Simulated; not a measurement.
Consider BN in the zinc blende structure (space group F-43m, No. 216; a = 3.6241 Å). Axes: x, y, z lie along the cube axes.

Calculations: PBE (PAW; 420 eV plane waves; no spin-orbit coupling), earlier PAW set.

A first run, uniaxial strain ε_xx = −0.67 %, gives secant values C11 ≈ 780 GPa and C12 ≈ 170 GPa from its stress. A second run applies isotropic strain −1.87 %.

### Question
What does linear elasticity predict for the bulk modulus −ΔP/(ΔV/V₀) in the second run, and what does the run give?

### Answer
Linear elasticity: (C11 + 2 C12)/3 = 370 GPa. The run gives 420 GPa; any difference comes from nonlinear terms at these strains and numerical noise.

No phonon test of stability was made.
